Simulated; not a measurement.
A computed series for PtS2: response to strain

Consider PtS$_{2}$ in the CdI2 type structure (space group P-3m1, No. 164; relaxed with 0.1 eV smearing). This functional pulls the layers much too close together: c comes out far shorter than measured, and the crystal is metallic, where real PtS$_{2}$ is a layered semiconductor. The pressures below belong to this collapsed cell.

```
CELL_PARAMETERS angstrom
      3.55954     0.00000     0.00000
     -1.77977     3.08266     0.00000
      0.00000     0.00000     4.38228
ATOMIC_POSITIONS crystal
  Pt 0.00000 0.00000 0.00000
  S  0.66667 0.33333 0.27136
  S  0.33333 0.66667 0.72864
```

Strains are applied to the cell and any free atomic positions relax.

Method: Kohn–Sham DFT with the PBEsol-D3(BJ) functional, run with PAW and 420 eV plane waves, spin-orbit coupling left out.

Notes on the quantities. pressure: mean of the normal stresses, compression positive.

| isotropic strain (%) | pressure (GPa) |
|---|---|
| -2.43 | 9.3 |
| -1.66 | ? |
| 0 | 0.0 |
| 4.66 | -10.4 |
| 5.88 | -11.9 |

Problem. Fit P = P₀ − Bδ + Cδ² with δ = (1 + ε)³ − 1 to the rows shown and predict the withheld row.

Solution. Least squares on the printed values gives P₀ = 0.2 GPa, B = 110 GPa (at held cell shape), C = 247 GPa (largest residual 0.2 GPa); this predicts 6.1 GPa, and the run gives 6.0 GPa, in agreement.

Stability against distortions was not tested. The final runs are not spin-polarised.
